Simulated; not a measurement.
## Short convergence ladders for KBr (Fm-3m, 2 atoms in the cell)

```
CELL_PARAMETERS angstrom
      0.00000     3.28350     3.28350
      3.28350     0.00000     3.28350
      3.28350     3.28350     0.00000
ATOMIC_POSITIONS crystal
  K  0.00000 0.00000 0.00000
  Br 0.50000 0.50000 0.50000
```

Base method: PBE (plane waves, PAW).

Base settings: basis.ecutwfc = 420 eV; kpoints.mp_grid.grid = 7 7 7; hamiltonian.xc = pbe; hamiltonian.pseudopotentials = {kind: paw} (the program's default PAW files); scf.occupations.method = fermi_dirac; scf.occupations.width = 0.01 eV.

**Zone-centre phonons against the cutoff**

In this ladder: scf.occupations.method = fixed; scf.occupations.width = default; phonons.method = dfpt; phonons.dielectric = true; phonons.rigid_motions = translations.

The mesh stays at the base's, so the ladder's end is converged at best in this setting alone.

Frequencies are those of the unrelaxed cell, without the LO-TO term of polar crystals.

Only quantities that move along the ladder and can be compared are tabulated.

ε∞ and Born charges come from denser meshes that the program picks itself.

```csv
basis.ecutwfc,highest zone-centre frequency (cm⁻¹),mean ε∞
210 eV,115.0,2.537
250 eV,116.6,2.560
295 eV,116.9,2.568
355 eV,116.6,2.570
420 eV,116.6,2.571
505 eV,116.6,2.571
630 eV,116.6,2.571
```

Coarsest basis.ecutwfc that holds the highest zone-centre frequency within 1 cm⁻¹ of the last step, with all finer ones: 250 eV; the step before is off by 1.7 cm⁻¹.

Coarsest basis.ecutwfc that holds the mean ε∞ within 0.01 of the last step, with all finer ones: 295 eV; the step before is off by 0.011.

**The force threshold of a relaxation**

On KBr (I4mm, 2 atoms in the cell): one atom moved by 0.15 angstrom.

In this ladder: relax = atoms.

The mesh stays at the base's, so the ladder's end is converged at best in this setting alone.

Only quantities that move along the ladder and can be compared are tabulated.

```tsv
relax.f_tol	free energy less the last step's (meV/atom)	largest force left (eV/Å)	relaxation steps
0.2 eV/Å	2.18	0.1085	2
0.1 eV/Å	0.00	0.0046	3
0.05 eV/Å	0.00	0.0046	3
0.03 eV/Å	0.00	0.0046	3
0.02 eV/Å	0.00	0.0046	4
0.01 eV/Å	0.00	0.0046	4
0.005 eV/Å	0.00	0.0046	4
0.002 eV/Å	0.00	0.0001	5
0.001 eV/Å	0.00	0.0001	5
```

Coarsest relax.f_tol that holds the largest force left within 0.005 eV/Å of the last step, with all finer ones: 0.1 eV/Å; the step before is off by 0.11 eV/Å.

Coarsest relax.f_tol that holds the free energy within 1 meV/atom of the last step, with all finer ones: 0.1 eV/Å; the step before is off by 2.2 meV/atom.

On the base run: the starting cell has typed, rounded lattice constants, without a prior relaxation at this level. Its lattice was rescaled by up to half a per cent.

Keys are those of the program.
